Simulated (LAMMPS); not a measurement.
One set-up with several potentials: Cu (fcc), a cell about 115 Å long along the (001) normal with half to two thirds of it melted and the whole then held at 1360 K and zero normal pressure.

Potentials compared:
- EAM-type AlCu.adp: classical MD, pair style adp, file AlCu.adp (LAMMPS); Apostol and Mishin, Phys Rev B 83, 054116 (2011)
- EAM-type CuNi.eam.alloy: classical MD, pair style eam/alloy, file CuNi.eam.alloy (LAMMPS); Onat and Durukanoglu, J Phys Cond Matt, 26, 035404 (2014)
- EAM-type Cu_mishin1.eam.alloy: classical MD, pair style eam/alloy, file Cu_mishin1.eam.alloy (LAMMPS); Mishin, Phys Rev B, 63, 224106 (2001)

| potential | speed | direction | rough cost (ms per atom and simulated ps) |
|---|---|---|---|
| EAM-type AlCu.adp | -25 ± 2 m/s | the crystal melts back | 1 to 3 |
| EAM-type CuNi.eam.alloy | -37 ± 4 m/s | the crystal melts back | 1 to 3 |
| EAM-type Cu_mishin1.eam.alloy | -13 ± 1 m/s | the crystal melts back | 0.3 to 1 |

Costs are rough: whole-run CPU time with set-up and analysis, from shared machines, in bands a factor of about three wide.

Each speed comes from a single run. Errors shown are sampling errors alone and leave out the scatter between repeated runs.
